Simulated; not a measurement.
# Competing hops of interstitial H in zinc-blende ZnTe, charge state +1

Defect: interstitial H in zinc-blende ZnTe, charge state +1. All values below come from PBE, PAW (plane waves to 420 eV).

Cell of 64 host sites held at the relaxed PBE lattice; one k-point at (0.250, 0.250, 0.250); Fermi-Dirac width 0.01 eV, spin-restricted; finite-size errors left in. Energies are static. Spin-orbit coupling is left out. The charge state is imposed; whether it is stable for some Fermi level was not computed. Sites that were not tried may lie lower.

Barriers: single points on a 2×2×2 k-point mesh shifted by half a step at the bands' geometries (they differ from the bands' own by up to 0.07 eV, and are uncertain by about as much).

| Route | Start site over the lowest site run (eV) | Hop (Å) | Forward barrier (eV) | Backward barrier (eV) | Neighbours at the start | Neighbours at the saddle | Saddle order | Forward, on the band's own sampling (eV) |
|---|---|---|---|---|---|---|---|---|
| several atoms move together, H the farthest | 0.00 | 2.17 | 0.37 | 0.37 | Te at 1.70; Zn at 2.05 Å | Te at 1.70 Å | not checked | 0.38 |
| several atoms move together, H the farthest | 0.00 | 2.20 | 0.44 | 0.44 | Te at 1.70; Zn at 2.05 Å | Te at 2.09, Te at 2.12; Zn at 1.87 Å | not checked, on a symmetry element | 0.42 |

Paths come from CI-NEB runs. Of the routes that converged and passed our checks, the lowest saddle point lies 0.37 eV above the lowest of the sites run (several atoms move together, H the farthest); other sites, such as split forms, and other routes may lie lower. A band can be held on a symmetry element, so unchecked saddle points there may be too high.

The whole set of runs took very roughly 13 core-hours.
